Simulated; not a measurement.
Reference: PbI₂ (P-3m1), PBEsol+D3BJ, rigid bands (plane waves, PAW, scalar-relativistic); axes and stresses refer to this cell.

```yaml
crystal:
  lattice:
    - [4.43869, 0.00000, 0.00000]
    - [-2.21934, 3.84401, 0.00000]
    - [0.00000, 0.00000, 6.74127]
  atoms:
    - { symbol: Pb, position: [0.00000, 0.00000, 0.00000] }
    - { symbol: I, position: [0.66667, 0.33333, 0.71971] }
    - { symbol: I, position: [0.33333, 0.66667, 0.28029] }
```

- hole mass along z = 0.54 mₑ
- electron mass along x = 0.23 mₑ
- Seebeck coefficient, n-type 1e19 cm⁻³ = -172 μV/K

Change: functional PBE with D3BJ kept, cell relaxed with PBE+D3BJ. What happens to hole mass along z, electron mass along x, Seebeck coefficient, n-type 1e19 cm⁻³?

hole mass along z grows to 0.81 mₑ; electron mass along x increases to 0.26 mₑ; Seebeck coefficient, n-type 1e19 cm⁻³ goes up in size to -190 μV/K.

Masses are for dilute carriers at 300 K, harmonic means over directions unless an axis is named. Seebeck coefficients are for the stated density at 300 K, with one relaxation time for all states and whether or not that doping can be reached. Spin-orbit coupling is left out unless a row names it; without it the gap and masses of crystals with these elements can be far off. 

PBEsol with a dispersion correction tends to overbind, so the cell can be several per cent short, in bad cases over ten, which usually narrows a gap: PbI2 (P-3m1).
